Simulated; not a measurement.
Functionals compared on the (100) surface of germanium, unpaired: 0 pairs of surface atoms bonded, H on every dangling bond (bottom of the slab, unlike the top: surface atoms bonded in pairs, H on every dangling bond, free), in the program (plane waves, PAW). The structure was relaxed with PBE; the other rows are single points on it. Cutoff 420 eV (500 eV for r2SCAN).

Set-up: 48 atoms, 14.3 Å thick at the start with caps and adatoms; mesh 4x4x1; 0.025 eV smearing; dipole correction on; 4 atoms held, the rest relaxed; no symmetry held; no spin, no spin-orbit, no U. It is one candidate, not shown to be the stable structure of the face. These notes are the PBE run's.

| functional | gap of the slab on its k-mesh (eV) | highest filled level below the top vacuum level (eV) | rough cost of the single point |
|---|---|---|---|
| PBE | 0.81 | 4.73 | – |
| r2SCAN | ___ | ___ | roughly 28 core-minutes |

**Question.** What belongs in the gaps?

**Answer.** 
- r2SCAN, gap of the slab on its k-mesh (eV): 1.07
- r2SCAN, highest filled level below the top vacuum level (eV): 4.89

The program is an electronic-structure code.
